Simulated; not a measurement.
Time series of an NVE run of PbTiO3 (tetragonal perovskite), cell Ti18Pb18O54, with the crystal as the starting point, above the temperature where the real material changes phase or loses its order [in the run: it stayed crystalline; density 7.01 g/cm³, volume +14 % from the start crystal's; under uneven stress (diagonal components 0.9 GPa apart); cell edges -1, 0, +15 % from the start crystal's; besides heat or pressure, so large a change may be the level's miss, or another phase or state]. All values below come from PBE (plane waves, PAW). Free energies are counted from the first row's. On the run's last frame a denser k-mesh moved the forces by 0.019 eV/Å rms, the static pressure by -0.11 GPa and the free energy by -3 meV/atom, which is about how far such values are converged.

```tsv
t (fs)	F − F0 (eV)	E_kin (eV)	P (GPa)	gap at the supercell's Γ (eV)
0.0	0.000	8.863	0.82	2.19
40.5	0.703	8.162	0.85	1.79
81.0	-0.202	9.067	-0.70	2.31
121.5	0.423	8.443	-0.23	2.21
162.0	0.258	8.610	0.03	2.00
202.5	-0.001	8.871	0.64	2.17
243.0	0.925	7.944	0.94	1.72
283.5	-0.902	9.768	0.29	2.11
324.0	0.897	7.972	-0.25	2.13
364.5	-0.133	9.000	-0.36	2.01
405.0	-0.671	9.538	-0.21	2.09
445.5	0.160	8.709	0.69	1.92
486.0	0.213	8.653	-0.03	2.21
526.5	0.404	8.464	-0.45	2.40
567.0	0.163	8.704	-0.18	1.96
607.5	-0.747	9.611	-0.05	2.02
648.0	0.478	8.389	0.51	2.28
688.5	-0.265	9.130	1.17	2.06
729.0	-0.165	9.031	-0.53	1.91
769.5	0.498	8.373	-0.41	2.13
810.0	-0.255	9.121	0.27	2.22
850.5	0.001	8.867	0.53	2.01
891.0	0.275	8.592	1.25	2.12
931.5	-0.584	9.450	-0.03	1.98
972.0	-0.084	8.951	-0.88	2.14
1012.5	-0.146	9.013	-0.23	2.22
1053.0	-0.611	9.474	-0.53	2.20
1093.5	-0.372	9.237	0.66	2.18
1134.0	0.612	8.257	0.45	2.19
1174.5	-0.020	8.886	0.31	2.09
1215.0	-0.401	9.265	-0.62	2.31
1255.5	-0.463	9.327	-0.18	2.24
1296.0	0.474	8.391	0.15	2.13
1336.5	-0.582	9.449	0.38	2.19
1377.0	0.333	8.534	0.69	2.29
1417.5	0.774	8.095	-0.17	2.23
1458.0	-0.086	8.951	-0.64	2.26
1498.5	-0.182	9.048	-0.80	2.23
1539.0	0.773	8.099	0.68	1.62
1579.5	0.265	8.598	0.88	2.12
1620.0	0.887	7.984	0.19	2.07
1660.5	0.602	8.266	-0.72	2.08
1701.0	0.745	8.125	0.35	1.99
1741.5	-0.390	9.257	0.41	2.15
1782.0	-0.749	9.616	1.10	2.22
1822.5	-0.355	9.219	-0.20	2.35
1863.0	0.316	8.551	0.05	2.18
1903.5	1.565	7.306	-0.14	2.13
1944.0	-0.750	9.618	-0.60	2.23
1984.5	0.164	8.705	0.04	2.22
2025.0	-0.111	8.980	-0.16	2.26
2065.5	-0.567	9.431	-0.14	2.15
2106.0	0.281	8.587	0.14	2.09
2146.5	-0.628	9.490	-0.67	2.09
2187.0	-0.408	9.273	-0.30	2.29
2227.5	0.494	8.372	-0.32	1.90
2268.0	0.426	8.443	0.88	2.23
2308.5	-0.150	9.017	0.29	2.06
2349.0	-0.459	9.325	-0.23	2.02
2389.5	0.065	8.804	-0.48	2.14
2430.0	0.131	8.735	-0.24	2.19
2470.5	-0.313	9.178	-0.03	2.07
2511.0	0.740	8.128	0.24	2.04
2551.5	0.082	8.787	-0.26	2.24
2592.0	-0.520	9.384	0.01	2.08
2632.5	0.296	8.574	0.42	2.19
2673.0	0.463	8.408	-0.12	2.03
2713.5	-0.760	9.626	0.04	2.16
2754.0	0.403	8.463	0.38	2.31
2794.5	-0.757	9.623	0.36	2.12
2835.0	-0.087	8.954	1.16	2.39
```

Question: Estimate the mean temperature and pressure of the run and judge its energy conservation.

Answer: With 3N − 3 = 267 degrees of freedom, T = 2⟨E_kin⟩/((3N − 3)k_B) = 767 ± 2 K over all steps; mean pressure 0.09 ± 0.03 GPa; F + E_kin drifts by 0.00 meV/atom per ps, negligible against the kinetic energy. The gap at the supercell's Γ point averages 2.13 eV.
